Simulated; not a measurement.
GaN: uniaxial strain ε_zz = +3.00 %

The parent structure is GaN in the zinc blende structure (space group F-43m, No. 216; a = 4.549 Å). Axes: x, y, z lie along the cube axes.

The change: uniaxial strain ε_zz = +3.00 %, all other strain components held at zero, atoms relaxed at fixed cell.

Method: Kohn–Sham DFT with the PBE functional, run with PAW and 420 eV plane waves, no SOC. Γ-centred 12×12×12 mesh, Fermi–Dirac width 0.05 eV.

- Volume per atom = 12.12 Å³ (base 11.76 Å³)
- Space group = I-4m2 (No. 119) (base F-43m (No. 216))
- Shortest interatomic distance = 1.989 Å (base 1.970 Å)
- Energy relative to the base (free energy F) = +8.2 meV/atom
- Pressure (mean of the normal stresses, compression positive) = -4.80 GPa (base 0.00 GPa)
- Band gap = 1.30 eV (base 1.54 eV)
- Gap character = direct at Γ (base direct at Γ)
- Electron mass = 0.13 mₑ along z, 0.12 mₑ across (at Γ) (base 0.14 mₑ (at Γ))
- Valence-band top at Γ (three highest levels, from the VBM) = 0.00, 0.00, -0.14 eV (base 0.00, 0.00, 0.00 eV)
- Stress (xx, yy, zz, yz, xz, xy; compression positive) = (-3.50, -3.50, -7.40, 0.00, 0.00, 0.00) GPa

Masses are band curvatures over ±0.01 Å⁻¹ around the edge. Stability against distortions was not tested. This is not the structure that GaN has at room temperature and ambient pressure. Labels are those of the standard path for the cell's own space group.
